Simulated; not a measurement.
The starting structures come from a database of crystals and need not be the phases stable at ambient conditions.

## Evanescent states of KRb2ScF6 (Fm-3m, not sure to be the ambient phase, 10 atoms a cell, 19.5 Å³ an atom, -2 GPa at this level) along the normal of (110)

Method: r2SCAN (plane waves, PAW).

No gap correction and no spin-orbit coupling.

Energies count from the valence-band top; κ is the least over a 6×4 mesh across the current.

| E (eV) | κ (1/Å) | where |
|---|---|---|
| 0.16 | 0.324 | Γ |
| 0.48 | 0.408 | Γ |
| 0.80 | 0.461 | Γ |
| 1.12 | 0.498 | Γ |
| 1.44 | 0.524 | Γ |
| 1.76 | [?] | Γ |
| 2.08 | [?] | Γ |
| 2.40 | [?] | Γ |
| 2.72 | [?] | Γ |
| 3.04 | [?] | Γ |
| 3.36 | [?] | Γ |
| 3.68 | [?] | Γ |
| 4.00 | [?] | Γ |
| 4.32 | [?] | Γ |
| 4.64 | [?] | Γ |
| 4.96 | [?] | Γ |
| 5.28 | [?] | Γ |
| 5.60 | 0.422 | Γ |
| 5.92 | 0.384 | Γ |
| 6.24 | 0.336 | Γ |
| 6.56 | 0.276 | Γ |
| 6.88 | 0.189 | Γ |

**Question.** Some entries are withheld; supply them.

**Answer.** 
- 1.76, κ (1/Å): 0.541
- 2.08, κ (1/Å): 0.553
- 2.40, κ (1/Å): 0.560
- 2.72, κ (1/Å): 0.562
- 3.04, κ (1/Å): 0.560
- 3.36, κ (1/Å): 0.555
- 3.68, κ (1/Å): 0.547
- 4.00, κ (1/Å): 0.535
- 4.32, κ (1/Å): 0.520
- 4.64, κ (1/Å): 0.502
- 4.96, κ (1/Å): 0.480
- 5.28, κ (1/Å): 0.453
